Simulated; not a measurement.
# Input and output of a self-consistent single point for SnBr2 (P4_2/mnm, 6 atoms in the cell) (unnamed code)

Computed with PBEsol, PAW files made with PBE (plane waves; the unnamed code).

The input file:

Unnamed-code input:
```yaml
crystal:
  lattice:
    - [6.97862400, 0.00000000, 0.00000000]
    - [0.00000000, 6.97862400, 0.00000000]
    - [0.00000000, 0.00000000, 4.38298900]
  atoms:
    - { symbol: Sn, position: [0.00000000, 0.00000000, 0.00000000] }
    - { symbol: Sn, position: [0.50000000, 0.50000000, 0.50000000] }
    - { symbol: Br, position: [0.29866000, 0.29866000, 0.00000000] }
    - { symbol: Br, position: [0.70134000, 0.70134000, 0.00000000] }
    - { symbol: Br, position: [0.20134000, 0.79866000, 0.50000000] }
    - { symbol: Br, position: [0.79866000, 0.20134000, 0.50000000] }
basis:
  ecutwfc: 420.0
kpoints:
  mp_grid:
    grid: [3, 3, 4]
hamiltonian:
  xc: pbesol
  pseudopotentials:
    paw: { folder: ./paw }
    kind: paw
scf:
  occupations:
    method: fixed
output:
  forces: true
  eigenvalues: true
  stress: true
```

The program printed (abridged):

```
WARN dft: RAYON_NUM_THREADS=1 ignored (pool sized by the plan → 1); use --threads N
Pseudopotentials: kind: paw
Pseudopotential: Sn, paw, valence charge 14
Pseudopotential: Br, paw, valence charge 7
Crystal: 6 atoms, lattice volume = 213.457 Å³
Basis set: ecut = 420 eV, 4163 PW (Γ), exchange–correlation on 96×96×60 points (8 copies of the dense FFT grid, shifted against one another)
Bands: 34, of which v1, the nominal top of the filled ones, is band 28 counted from 1 (27 counted from 0)
Symmetry: 16 space group operations
Space group: P42/mnm (ITA 136), of the structure as read, at distance tolerance 6.0e-5 Å
k-points: 9 of 36
PAW frozen core: Sn, regenerated for the run's functional, and the local potential with it
PAW frozen core: Br, regenerated for the run's functional, and the local potential with it
Initial density: superposition of atomic densities (chi_scale 0.1, normalization cell, long waves kept (reshape's long-wave potential 0.01 eV rms))
Initial wavefunctions: pseudopotential atomic-orbital guess
Eigensolver: davidson
Functional: x = pbesol(κ = 0.804, μ = 0.12345679012345678), c = pbesol(β = 0.046)
SCF iter   1: F=—  HF=-22850.519069 eV  |F-HF|=—  |Δ(HF+E_count)|=         —  Δρ=2.15e-2  dr2=1.41e0  ethr=3.10e-3  ⟨swp⟩=4.9  Hψ=1204  notcnv=0  defer=28
all-band conjugate gradients solve this SCF's bands
preconditioner: auto → Resta (q_TF=auto, 2.183 Å⁻¹)
SCF iter   2: F=—  HF=-22850.051050 eV  |F-HF|=—  |Δ(HF+E_count)|=   4.68e-1  Δρ=8.84e-3  dr2=2.13e-1  ethr=2.51e-3  ⟨swp⟩=2.9  Hψ=673  notcnv=0  defer=32
SCF iter   3: F=—  HF=-22849.988357 eV  |F-HF|=—  |Δ(HF+E_count)|=   6.27e-2  Δρ=2.68e-3  dr2=2.12e-2  ethr=3.80e-4  ⟨swp⟩=3.7  Hψ=568  notcnv=0  defer=34
SCF iter   4: F=—  HF=-22849.986697 eV  |F-HF|=—  |Δ(HF+E_count)|=   1.66e-3  Δρ=4.17e-4  dr2=5.74e-4  ethr=3.79e-5  ⟨swp⟩=2.1  Hψ=446  notcnv=0  defer=36
SCF iter   5: F=—  HF=-22849.987433 eV  |F-HF|=—  |Δ(HF+E_count)|=   7.36e-4  Δρ=9.39e-5  dr2=2.27e-5  ethr=1.03e-6  ⟨swp⟩=2.0  Hψ=473  notcnv=0  defer=35
SCF iter   6: F=—  HF=-22849.987452 eV  |F-HF|=—  |Δ(HF+E_count)|=   1.85e-5  Δρ=2.69e-5  dr2=2.68e-6  ethr=4.06e-8  ⟨swp⟩=2.9  Hψ=547  notcnv=0  defer=28
SCF iter   7: F=—  HF=-22849.987457 eV  |F-HF|=—  |Δ(HF+E_count)|=   5.57e-6  Δρ=6.42e-6  dr2=1.92e-7  ethr=4.79e-9  ⟨swp⟩=2.3  Hψ=490  notcnv=0  defer=30
SCF iter   8: F=-22849.987458 eV  HF=-22849.987458 eV  |F-HF|=2.07e-8  |Δ(HF+E_count)|=   3.18e-7  Δρ=1.79e-6  dr2=1.40e-8  ethr=1.79e-10  ⟨swp⟩=11.6  Hψ=1541  notcnv=0
SCF 1 converged in 8 iterations: F = -22849.987458 eV  dr2 = 1.40e-8
SCF converged after 8 iterations
Free energy (F): -22849.987458 eV
Harris-Foulkes:  -22849.987458 eV  (|F-HF|=2.07e-8)
Internal energy: -22849.987458 eV  (E = F + TS)
E sigma→0 (E₀):  -22849.987458 eV
Fermi energy:    3.582669 eV
--- Per-component energies (eV) ---
  E_band       = -429.240015
  E_kinetic    = 855.815242
  E_local      = -4005.455977  (includes V_loc(G=0)·N_el)
  E_nonlocal   = 502.624403
  E_hartree    = 1736.551499
  E_xc         = -1026.912176
  E_vxc        = -593.568451  (∫ρ·V_xc dr)
  E_paw        = -17663.493553  (= ΣΔE_a)
  E_vpaw       = -661.755748  (= ΣTr[D̂ρ^β])
  E_aug_tail   = 0.000570  (compensation charges beyond the density's cutoff)
  E_ewald      = -3250.056227
  E_core_change = 0.938763  (= ΣΔE_core)
  E_smearing   = -0.000000  (= −TS)
  E_closure    = -0.000000  (closes the sum)
  Σ components = -22849.987458   (vs F -22849.987458, Δ=0.00e0)
--- Forces (eV/Å), atoms counted from 1 ---
  atom   1  Sn     0.00000000    -0.00000000     0.00000000
  atom   2  Sn     0.00000000     0.00000000     0.00000000
  atom   3  Br    -0.00809901    -0.00809901     0.00000000
  atom   4  Br     0.00809901     0.00809901     0.00000000
  atom   5  Br     0.00809901    -0.00809901     0.00000000
  atom   6  Br    -0.00809901     0.00809901     0.00000000
  max |Σ_I F_I| component: 3.47e-18 eV/Å
--- Stress (GPa, compression-positive) ---
       -0.058437       0.000000       0.000000
        0.000000      -0.058437       0.000000
        0.000000       0.000000      -0.137434
  P = ⅓ Tr σ = -0.0848 GPa (-0.848 kbar)
  The stress holds the Pulay correction. Without it, at fixed plane waves, as pw.x and ABINIT print it: P = -0.0928 GPa
--- Band table (eV; the first three rows and the last of 9) ---
  k-point 0: bands = ["-17.7030", "-17.6899", "-17.6839", "-17.6839", "-17.6804", "-17.6800", "-17.6761", "-17.6752", "-17.6669", "-17.6669", "-11.3648", "-10.9278", "-10.9278", "-10.7833", "-4.1316", "-1.7556", "-0.3274", "-0.3274", "0.1669", [...]
  k-point 1: bands = ["-17.6981", "-17.6911", "-17.6911", "-17.6889", "-17.6758", "-17.6758", "-17.6754", "-17.6752", "-17.6682", "-17.6682", "-11.2360", "-10.8688", "-10.8688", "-10.8137", "-3.9939", "-2.4401", "-0.2698", "-0.1212", "-0.1212", [...]
  k-point 2: bands = ["-17.6982", "-17.6982", "-17.6914", "-17.6914", "-17.6753", "-17.6753", "-17.6701", "-17.6701", "-17.6695", "-17.6695", "-10.9745", "-10.9745", "-10.8082", "-10.8082", "-3.4751", "-3.4751", "-0.2992", "-0.2992", "-0.2126", [...]
  k-point 8: bands = ["-17.7006", "-17.6982", "-17.6914", "-17.6890", "-17.6753", "-17.6753", "-17.6702", "-17.6700", "-17.6695", "-17.6695", "-10.9646", "-10.9643", "-10.8168", "-10.8159", "-3.5597", "-3.5021", "-0.6856", "-0.4879", "-0.4104", [...]
```

The run converged in 8 iterations.

The starting cell comes from a database of computed structures (which also holds hypothetical and non-ambient phases and stackings), without a prior relaxation at this level. Its lattice was rescaled by a random factor within 2.5 % of one. The unnamed code's pressure includes its estimate of the finite-basis (Pulay) stress. The band gap on this 3×3×4 mesh (1.54 eV) is not converged in the mesh: another mesh or the band path of this cell gives a smaller one.
